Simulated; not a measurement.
Consider Mg in the hcp (Mg type) structure (space group P6_3/mmc, No. 194; a = 3.1731 Å, c = 5.1825 Å). Axes: x lies along a and z along c of the hexagonal cell.

Computed with r2SCAN, scalar-relativistic without spin-orbit coupling.

For the base:

The shortest interatomic distance is 3.173 Å.

Now apply this change: a free-standing slab of 5 layers (5 atoms, 1 a layer) is cut normal to the z axis, with 15 Å of vacuum and the in-plane cell held at bulk.

**Question.** How does this affect the change of the spacing d23 from its bulk value of 2.591 Å?

**Answer.** The change of the spacing d23 from its bulk value of 2.591 Å comes out as 0.0 %.

**Question.** Predict the new change of the spacing d12 from its bulk value of 2.591 Å.

**Answer.** The change of the spacing d12 from its bulk value of 2.591 Å is +0.5 %.

**Question.** Predict the new excess energy per area of both faces.

**Answer.** The excess energy per area of both faces (slab less bulk energy over the cell's area: twice a surface energy) amounts to 1.2 J/m² (uncertain by up to 0.09 J/m²).

Slab and bulk use different k-meshes, which limits the precision of the excess energy. No phonon test of stability was made.
